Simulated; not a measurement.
# Element substitutions in Re2C

The parent structure is Re$_{2}$C (space group P6_3/mmc, No. 194; a = 2.834 Å, c = 9.828 Å; a cell from a computed database, its experimental status unchecked).

Each row replaces one element on all its sites; cell and atoms are relaxed.

Computed with PBEsol/PAW, spin-orbit coupling left out.

```
variant   c/a ratio  shortest interatomic distance      density
-------  ----------  -----------------------------  -----------
base          3.468                        2.148 Å  18.68 g/cm³
Re → Mn  (withheld)                     (withheld)   (withheld)
C → Rh        4.778                        2.673 Å  18.58 g/cm³
Re → Ti       3.323                        2.143 Å   4.50 g/cm³
```

**Question.** Complete the table.

**Answer.** 
- Re → Mn, c/a ratio: 3.445
- Re → Mn, shortest interatomic distance: 1.955 Å
- Re → Mn, density: 7.87 g/cm³

Stability against distortions was not tested. As relaxed here, Mn2C, Re2Rh and Ti2C are hypothetical phases, not in the database extracts checked. Seeded moments were not kept for Re → Mn. All final runs are without spin polarisation. Re2Rh changed shape or symmetry markedly on relaxing and may have left the parent's structure type.
